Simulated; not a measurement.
We consider antifluorite K2O, described by LC-ωPBE (PAW).

Numerical settings: plane-wave cutoff 460 eV, 8×8×8 k mesh, Fermi–Dirac smearing 0.01 eV, scalar-relativistic PAW data made under PBE.

Properties against volume:

```tsv
V (Å³/atom)	P (GPa)	direct gap at Γ (eV)	smallest gap on the k mesh (eV)
20.632	1.82	9.195	8.570
21.294	0.63	8.990	8.424
21.718	-0.03	8.865	8.334
22.261	-0.78	8.713	8.223
22.804	-1.44	8.568	8.116
```

The fundamental gap (8.34 eV at the equilibrium volume, on the SCF mesh) lies elsewhere than Γ–Γ.

The program is a quantum-chemistry and plane-wave code.
